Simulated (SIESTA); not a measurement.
**Variants of one calculation on KMgMnO₂ (P1, 5 atoms in the cell)**

```yaml
crystal:
  lattice:
    - [3.31087, 0.00000, 0.00000]
    - [1.65516, 2.98335, 0.00000]
    - [1.63830, -0.45716, 9.12164]
  atoms:
    - { symbol: K, position: [0.52516, 0.32716, 0.61733] }
    - { symbol: Mg, position: [0.55665, 0.67969, 0.20747] }
    - { symbol: Mn, position: [0.00834, 0.05428, 0.92769], spin: 4.0 }
    - { symbol: O, position: [0.74253, 0.69286, 0.81965] }
    - { symbol: O, position: [0.28338, 0.31745, 0.11536] }
```
(The spins are starting values, not results.)

Base run A: GGA PBEsol, numerical atomic orbitals TZP, PseudoDojo PBEsol standard norm-conserving potentials (rewritten from UPF to PSML) in SIESTA, self-consistent single point.

Its settings: XC.functional = GGA; XC.authors = PBEsol; potentials = PseudoDojo PBEsol standard; PAO.BasisSize = TZP; PAO.EnergyShift = 0.005 Ry; MeshCutoff = 300 Ry; kgrid.MonkhorstPack = 6 6 2 shifted by 0.5 0.5 0.5; OccupationFunction = MP; OccupationMPOrder = 1; ElectronicTemperature = 0.272 eV; Spin = polarized; DM.InitSpin = [1 +0.00, 2 +0.00, 3 +4.00, 4 +0.00, 5 +0.00]; MaxSCFIterations = 150; SCF.Mixer.Method = Pulay; SCF.Mixer.Weight = 0.1; SCF.Mixer.History = 8; SCF.DM.Tolerance = 1.0E-04.

The starting cell comes from a database of computed structures (which also holds hypothetical and non-ambient phases and stackings), without a prior relaxation at this level. Its lattice was rescaled by a random factor within 2.5 % of one. With one magnetic atom in the cell only a parallel order is possible. Values carry the incompleteness of an atom-centred basis. In the base run, with a pressure of about -7 GPa the cell is away from its equilibrium volume at this level. Without a gap this mesh is coarse (it stands for a supercell whose shortest vector is 19 Å).

ΔF is the free energy per atom less that of run A. A dash stands where there is no value to compare (another energy zero or no entropy term, no result, no spin, no clean gap, or a mesh too coarse for one). Absolute energies have different zeros for different potentials, functionals, Hubbard and dispersion terms and are not compared across them.

Run A gave: pressure (GPa) -7.29; largest force (eV/Å) 0.706; size of the net moment (μB/atom) 0.97; k-points 36; basis size 79.

Runs:
- B: Spin: polarized → default; DM.InitSpin: [1 +0.00, 2 +0.00, 3 +4.00, 4 +0.00, 5 +0.00] → default
- C: lattice scaled by 1.015
- D: kgrid.MonkhorstPack: 6 6 2 shifted by 0.5 0.5 0.5 → 5 4 2 shifted by 0.5 0.5 0.5
- E: ElectronicTemperature: 0.272 eV → 0.3 eV
- F: SCF.DM.Tolerance: 1.0E-04 → default; SCF.DM.Converge: default → false; SCF.H.Converge: default → false; SCF.FreeE.Converge: default → true; SCF.FreeE.Tolerance: default → 1.0E-12 eV
- G: MeshCutoff: 300 Ry → 345 Ry
- H: TimeReversalSymmetryForKpoints: default → false
- I: OccupationMPOrder: 1 → 3
- J: PAO.BasisSize: TZP → SZ
- K: Diag.Algorithm: default → MRRR

Task: What does run I change against A?

Result: The free energy hardly moves (within 1 meV/atom), the pressure hardly changes (-7.29 to -7.32 GPa), the largest force goes from 0.706 to 0.724 eV/Å and the size of the net moment moves little (0.97 to 0.96 μB/atom).

```
run  ΔF (meV/atom)  pressure (GPa)  largest force (eV/Å)  size of the net moment (μB/atom)  k-points  basis size
---  -------------  --------------  --------------------  --------------------------------  --------  ----------
A             0.00           -7.29                 0.706                              0.97        36          79
B            559.4          -14.70                 1.792                                 –        36          79
C             43.1           -9.21                 0.809                              0.97        36          79
D             0.32           -7.29                 0.712                              0.98        20          79
E             0.13           -7.28                 0.701                              0.97        36          79
F             0.00           -7.29                 0.706                              0.97        36          79
G             1.27           -7.29                 0.711                              0.97        36          79
H             0.00           -7.29                 0.706                              0.97        72          79
I            -0.41           -7.32                 0.724                              0.96        36          79
J                –           -4.58                 2.017                              0.93        36          28
K             0.00           -7.29                 0.706                              0.97        36          79
```
